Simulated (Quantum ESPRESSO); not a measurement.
## σxx against uniaxial strain in bcc Ta (space group 229): C11 (Quantum ESPRESSO, PBE)

```
CELL_PARAMETERS angstrom
     -1.63219     1.65705     1.65705
      1.63219    -1.65705     1.65705
      1.63219     1.65705    -1.65705
ATOMIC_POSITIONS crystal
  Ta 0.00000 0.00000 0.00000
```

Method of the run: PBE, PSlibrary PAW (PBE) pseudopotentials (plane waves; Quantum ESPRESSO 7.5). Settings: ecutwfc = 65 Ry; ecutrho = 390 Ry; occupations = smearing; smearing = fermi-dirac; degauss = 0.0036749 Ry; potentials = {Ta: Ta.pbe-spn-kjpaw_psl.1.0.0.UPF}; K_POINTS = automatic 36 36 36 0 0 0; conv_thr = 1e-10 Ry; mixing_beta = 0.3. The cell above is the first row's. The rows stretch one cube axis (x) by the strain ε and hold the other two. Stress is positive in tension. In all rows the k mesh is held.

| ε (%) | σxx (GPa) |
|---|---|
| -1.5 | -3.85 |
| -1.0 | -2.41 |
| -0.5 | -1.02 |
| 0.0 | 0.34 |
| 0.5 | 1.64 |
| 1.0 | 2.90 |
| 1.5 | 4.12 |
| 2.0 | ? |

**Question.** Fit σxx against ε with a parabola, and predict the withheld value at ε = 2.0.

**Answer.** Least squares gives σxx = 0.335 + 2.6564·ε - 0.0890·ε². Residuals (row less fit): 0.000, 0.000, -0.005, 0.005, -0.001, -0.002, 0.001; standard error 0.004 (degrees of freedom: 4). The slope at ε = 0, 2.6564 GPa per cent, gives C11 ≈ 100 × 2.6564 = 266 GPa, for the static lattice. At the withheld row, σxx = 0.335 + 2.6564 × 2.0 - 0.0890 × 2.0² = 5.292 GPa. The calculation gives 5.30 GPa, 0.008 GPa above the prediction (0.1 % of the range of σxx in the table). The row lies outside the fitted rows, so this is an extrapolation. From the scatter of the fitted rows alone, a prediction at this place has a standard error of 0.007 GPa, so the miss is 1.2 times that.

Carrying the step between the two nearest rows on in a straight line would have given 5.34, off by 0.04; series whose last step already gives the withheld value aren't shown. The reference cell has the volume at which an earlier scan in this program and functional put its minimum by a fit. The unstrained cell stands at a pressure of -0.34 GPa, and the constants belong to that pressure. Spin polarisation is off. Spin-orbit coupling is off. Without a gap such slopes are sensitive to mesh and smearing. Cutoffs and mesh are single choices, not tested for convergence of this quantity. Series with a scatter that would blur these digits, or in which a gap closes, are not shown. Strain series were run only where this level's volume lies within 10 % of a first guess from the measured size.
